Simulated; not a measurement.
# 3 layers of BP-ML, started at antiparallel, no shift (BP-ML is planar boron phosphide; facing B atop P and P atop B, held by symmetry; BP-ML a predicted or substrate-bound sheet, here free)

These are PBE+D3(BJ) (plane waves to 420 eV, PAW) values and carry that method's errors. No spin–orbit coupling; PBE gaps are too small against experiment. Its k-point mesh 12×12×1, Fermi–Dirac width 0.01 eV. A dipole correction is on.

* **gap between facing atomic planes**: 3.88, 3.88 Å
* **step of the vacuum level across the stack (top less bottom)**: 0.00 eV
* **PBE gap over the mesh and listed points off it**: 0.86 eV, direct
* **valence and conduction edges under the vacuum level of the lower face**: 5.16 and 4.30 eV

```
CELL_PARAMETERS angstrom
      3.20577     0.00000     0.00000
     -1.60289     2.77628     0.00000
      0.00000     0.00000    24.70000
ATOMIC_POSITIONS crystal
  B  0.33333 0.66667 0.34278
  P  0.66667 0.33333 0.34280
  B  0.66667 0.33333 0.50002
  P  0.33333 0.66667 0.50002
  B  0.33333 0.66667 0.65720
  P  0.66667 0.33333 0.65718
```
